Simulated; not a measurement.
Substrate model: beta-cristobalite SiO2(111) with single silanols, 2x2 cell, lowest Si atoms H-capped and held; cell 10.3 x 10.3 Å at 60°; in-plane lattice constant set by hand; about 7 Å thick over its heavy atoms, 24 atoms held. Calculation: PBE-D3(BJ) (plane waves to 420 eV, PAW). Sampling: 1x1x1 k points. Some slab states, those with an expected open shell, are spin-polarised and the others are not. A thicker slab, a larger cell or a denser mesh can move such energies by a tenth of an eV or more. No zero-point or entropy terms are included. Relaxed states are local minima reached from one prepared geometry each.

One SiH3 a cell is brought to beta-cristobalite SiO2(111) with single silanols. Relaxed result near the molecule:

```
atom    x (Å)   y (Å)   z (Å)
------  -----  ------  ------
O(34)   6.603   0.767   7.509
O(48)   9.993  -0.374   9.173
H(49)   9.630   0.310   9.755
O(50)   7.752   4.252   9.224
H(51)   7.121   3.676   9.691
O(54)   4.949  -0.250   9.207
Si(a0)  6.465   1.356  11.156
H(a1)   7.036   2.030  12.369
H(a2)   7.528   0.579  10.455
H(a3)   5.888   2.399  10.248
```

**Question.** What is the adsorption energy against the free SiH3 and the slab before, and how much of it is dispersion?

**Answer.** -0.29 eV (negative: bound); the D3 term gives -0.21 eV of it, the free SiH3 being spin-polarised. Its closest contact to the surface is H(a3) to H(51) at 1.86 Å.

The cristobalite slab is an idealised model of a hydroxylated silica surface, not a relaxed bulk phase.
